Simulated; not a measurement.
**Sn under a change: pressure 2.1 GPa**

Base system: Sn (space group I4_1/amd, No. 141; a = 5.8329 Å, c = 3.1581 Å).

It is then changed as follows: cell and atoms relaxed at a pressure of 2.1 GPa.

Method: PBEsol (plane waves to 420 eV, PAW, no SOC). Settings: 17×17×17 k-points, 0.05 eV Fermi–Dirac smearing.

```csv
quantity,base,changed,shift
volume per atom,26.86 Å³,25.95 Å³,-0.91 Å³
lattice parameter a,5.833 Å,5.766 Å,-0.067 Å
c/a ratio,0.541,0.542,+0.0001
enthalpy H = E + PV relative to the base's energy,–,+0.35 eV/atom,–
band gap,zero,zero,–
```

Load acts through the strain it causes; cell and atoms are relaxed under it. Stability against distortions was not tested.

The program is an electronic-structure code.
